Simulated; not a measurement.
Surface energy of the (100) surface of fcc Pd in its 1x1 cell, outermost plane spacing 1.97 Å in the ideal cut, worked from total energies, which count from the potentials' own zero.

Method: r2SCAN, at the PBE geometry (plane waves to 500 eV, PAW).

Slab: 6 atoms, 9.9 Å thick at the start (thin: gaps and levels are the slab's own); k 13x13x1, smearing 0.1 eV, dipole-corrected; single point; on the structure that PBE left under its start's symmetry; no spin, no spin-orbit, no U.

| quantity | value |
|---|---|
| slab, Pd6 | -41912.7106 eV |
| bulk cell, Pd, on the slab's in-plane mesh | -6985.7362 eV |
| area of one face | 7.776 Å² |

**Question.** What surface energy follows, as the mean over the slab's two faces?

**Answer.** the slab holds N = 6 bulk cells, so E(slab) − N·E(bulk) = 1.706 eV. Divided by 2A = 15.55 Å² this is 109.7 meV/Å², and with 1 eV/Å² = 16.02 J/m², γ = 1.76 J/m².
